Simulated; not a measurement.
# Response to strain in Si

The reference is Si in the diamond structure (space group Fd-3m, No. 227).

```yaml
crystal:
  lattice:
    - [0.00000, 2.73515, 2.73515]
    - [2.73515, 0.00000, 2.73515]
    - [2.73515, 2.73515, 0.00000]
  atoms:
    - { symbol: Si, position: [0.00000, 0.00000, 0.00000] }
    - { symbol: Si, position: [0.25000, 0.25000, 0.25000] }
```

Cartesian axes are those of the cell as printed.

Strains are applied to the cell and any free atomic positions relax.

The values are results of PBE, no spin-orbit coupling, not measurements.

Candidates:
(a) uniaxial strain ε_zz = −2.00 %
(b) uniaxial strain ε_zz = −1.00 %
(c) uniaxial strain ε_zz = +2.00 %
(d) uniaxial strain ε_zz = +1.00 %
(e) uniaxial strain ε_zz = −2.50 %

Before the change:

The band gap is 0.61 eV.

Problem. Order them by band gap, highest first.

Solution. (d) uniaxial strain ε_zz = +1.00 % (0.58 eV), (c) uniaxial strain ε_zz = +2.00 % (0.55 eV), (b) uniaxial strain ε_zz = −1.00 % (0.49 eV), (a) uniaxial strain ε_zz = −2.00 % (0.37 eV), (e) uniaxial strain ε_zz = −2.50 % (0.30 eV)

Stability against distortions was not tested.
